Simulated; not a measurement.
```yaml
crystal:
  lattice:
    - [5.46286, 0.00000, 0.00000]
    - [-2.73143, 4.73097, 0.00000]
    - [0.00000, 0.00000, 30.58400]
  atoms:
    - { symbol: S, position: [0.33304, 0.99946, 0.30950] }
    - { symbol: S, position: [0.66642, 0.66696, 0.30950] }
    - { symbol: S, position: [0.00054, 0.33358, 0.30950] }
    - { symbol: Mo, position: [0.33343, 0.33328, 0.36062] }
    - { symbol: Mo, position: [0.66672, 0.00015, 0.36062] }
    - { symbol: Mo, position: [0.99985, 0.66657, 0.36062] }
    - { symbol: S, position: [0.33095, 0.99765, 0.41266] }
    - { symbol: S, position: [0.66670, 0.66905, 0.41266] }
    - { symbol: S, position: [0.00235, 0.33330, 0.41266] }
    - { symbol: Rh, position: [0.15437, 0.33246, 0.48362] }
    - { symbol: Rh, position: [0.17809, 0.84563, 0.48362] }
    - { symbol: Rh, position: [0.66667, 0.33333, 0.48422] }
    - { symbol: Rh, position: [0.66754, 0.82191, 0.48362] }
    - { symbol: Rh, position: [0.33333, 0.66667, 0.55521] }
    - { symbol: Rh, position: [0.33404, 0.17259, 0.55482] }
    - { symbol: Rh, position: [0.83856, 0.66596, 0.55482] }
    - { symbol: Rh, position: [0.82741, 0.16144, 0.55482] }
    - { symbol: Rh, position: [0.50000, 0.50000, 0.62497] }
    - { symbol: Rh, position: [0.50000, 0.00000, 0.62497] }
    - { symbol: Rh, position: [0.00000, 0.50000, 0.62497] }
    - { symbol: Rh, position: [0.00000, 0.00000, 0.62458] }
    - { symbol: Rh, position: [0.16667, 0.33333, 0.69490] }
    - { symbol: Rh, position: [0.16667, 0.83333, 0.69490] }
    - { symbol: Rh, position: [0.66667, 0.33333, 0.69503] }
    - { symbol: Rh, position: [0.66667, 0.83333, 0.69490] }
```

All values below come from PBE+D3(BJ) (plane waves to 420 eV, PAW). Scalar-relativistic, without spin–orbit coupling; the runs are not spin-polarised. Its k-point mesh 9×9×1, Fermi–Dirac width 0.05 eV. A dipole correction is on.

**Question.** Name the layers and their stacking, and give its binding and band alignment.

**Answer.** Rh-slab (2×2) on MoS2 (√3×√3), lattices turned by 30° to each other, started at a shift of (1/3,2/3) (MoS2 trigonal-prismatic (1H); layers strained to one cell); the local minimum reached from a spacing of 2.9 Å, and another start can end elsewhere.
| Item | Result |
|---|---|
| step of the vacuum level across the stack (top less bottom) | +0.19 eV |
| in-plane strain of Rh-slab against the same thin slab relaxed alone | +2.8 % |
| interaction energy of the frozen layers | -123.8 meV/Å² |
| interaction energy without the D3 term at this geometry | -44.9 meV/Å² |
| work functions of the lower and upper faces | 4.92 and 5.11 eV |
| estimate of the barrier from a rigid shift of the sheet's edges | withheld, since binding this strong or this close can mix the sheet's bands with the metal's |
| work function of the Rh-slab alone, frozen as in the stack, at the face that was towards MoS2 | 5.12 eV |
| electron barrier by the Schottky–Mott rule, from the layers frozen as in the stack | 1.02 eV |
